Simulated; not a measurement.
The structure below was relaxed with DFT with PBEsol, PAW potentials and a 420 eV plane-wave cutoff, no spin-orbit coupling.

Space group P6₂22 (No. 180); a = 4.843 Å, b = 4.843 Å, c = 7.300 Å, α = 90.00°, β = 90.00°, γ = 120.00°

| atom | site | symmetry | x | y | z |
|---|---|---|---|---|---|
| Al | 3c | 222 | 0.5000 | 0.0000 | 0.0000 |
| O | 6j | ..2 | 0.4414 | 0.2207 | 0.1667 |

Problem. Write out a cell with all atoms.

Solution. 
```cif
data_Al3O6
_chemical_formula_sum 'Al3 O6'
_space_group_name_H-M_alt 'P 1'
_space_group_IT_number 1
_cell_length_a 4.84273
_cell_length_b 4.84273
_cell_length_c 7.29969
_cell_angle_alpha 90.000
_cell_angle_beta 90.000
_cell_angle_gamma 120.000
loop_
_space_group_symop_operation_xyz
  'x, y, z'
loop_
_atom_site_label
_atom_site_type_symbol
_atom_site_fract_x
_atom_site_fract_y
_atom_site_fract_z
_atom_site_occupancy
Al1 Al 0.00000 0.50000 0.66667 1
Al2 Al 0.50000 0.50000 0.33333 1
Al3 Al 0.50000 0.00000 0.00000 1
O1 O 0.22070 0.77930 0.83333 1
O2 O 0.22070 0.44140 0.50000 1
O3 O 0.55860 0.77930 0.16667 1
O4 O 0.77930 0.22070 0.83333 1
O5 O 0.44140 0.22070 0.16667 1
O6 O 0.77930 0.55860 0.50000 1
```
This is the conventional cell.

No phonon test of stability was made. The final runs are not spin-polarised. An odd electron count without spin: AlO2. The cell was made from SiO2 by this change: Si → Al; the result is a hypothetical phase, not in the database extracts checked. AlO2 (to P6_222) changed shape or symmetry markedly on relaxing and may have left the parent's structure type.
